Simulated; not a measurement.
**Worked sum: formation energy of VCu3S4 (P-43m) from the elements**

Consider the formation energy of VCu3S4 (P-43m) from the elements. Reaction: 4 S (Fddd) + V (bcc) + 3 Cu (fcc) → VCu3S4 (P-43m). A negative value means that the right-hand side lies lower. The value is per atom of the solid.

VCu3S4 (P-43m), 8 atoms in the cell; spin state with PBE: no moments. Conventional cell: a = 5.3100 Å, b = 5.3100 Å, c = 5.3100 Å, α = 90.00°, β = 90.00°, γ = 90.00°.

Setting: static, neutral cells (PAW) whose structures rest at the PBE+D3(BJ) level. The program runs with its default PAW set. Larger cells are relaxed from a start prepared with the learned potential CHGNet, on a coarser mesh till forces fall under 0.03 eV/Å, which some starts already meet. No Hubbard U is applied.

Total energies of the cells in eV, at zero smearing width. They compare only within one column; the weights balance every element.

| cell | atoms | weight | PBE+D3(BJ) |
|---|---|---|---|
| VCu3S4 (P-43m) | 8 | +8 | -26403.80959 |
| S (Fddd) | 32 | −1 | -28872.18943 |
| V (bcc) | 1 | −8 | -2913.10824 |
| Cu (fcc) | 1 | −24 | -6625.76761 |

PBE+D3(BJ): 8 × (-26403.80959) − (-28872.18943) − 8 × (-2913.10824) − 24 × (-6625.76761) = -34.999 eV; dividing by 64 atoms gives -0.55 eV/atom.

What follows from the PBE+D3(BJ) value: A formula unit of VCu3S4 has 8 atoms, so it forms with -0.5469 × 8 = -4.375 eV, or -422.1 kJ/mol at 96.485 kJ/mol per eV.
